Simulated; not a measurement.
Consider Ca(OH)₂ (space group P-3m1, No. 164; layered).

```
CELL_PARAMETERS angstrom
      3.62335     0.00000     0.00000
     -1.81167     3.13791     0.00000
      0.00000     0.00000     5.00112
ATOMIC_POSITIONS crystal
  Ca 0.00000 0.00000 0.00000
  H  0.66667 0.33333 0.57717
  H  0.33333 0.66667 0.42283
  O  0.66667 0.33333 0.77125
  O  0.33333 0.66667 0.22875
```

The values are results of PBE/PAW, spin-orbit coupling left out, not measurements.

For the base:

The volume per atom comes out as 11.37 Å³. The c/a ratio comes out as 1.380 and the electron mass is 0.55 mₑ along c, 0.48 mₑ across (at Γ). The valence-band top at Γ comes out as 0.00, 0.00, -1.07 eV.

Now apply this change: cell and atoms relaxed at a pressure of 15 GPa.

**Question.** Estimate the effect on the volume per atom, c/a ratio, electron mass and valence-band top at Γ.

**Answer.** The volume per atom drops by 2.54 Å³, from 11.37 Å³ to 8.83 Å³; the c/a ratio falls by 0.110, from 1.380 to 1.270; the electron mass changes from 0.55 mₑ along c, 0.48 mₑ across (at Γ) to 0.51 mₑ along c, 0.44 mₑ across (at Γ); the valence-band top at Γ (three highest levels, from the VBM) goes from 0.00, 0.00, -1.07 eV to 0.00, 0.00, -1.56 eV.

The levels and masses belong to the bands next to the band gap. Load acts through the strain it causes; cell and atoms are relaxed under it. Effective masses come from finite differences of ±0.01 Å⁻¹. Stability against distortions was not tested. Competing high-pressure phases were not computed. No dispersion term is included, though the crystal is made of layers, chains or molecules, so its spacings can come out too wide.
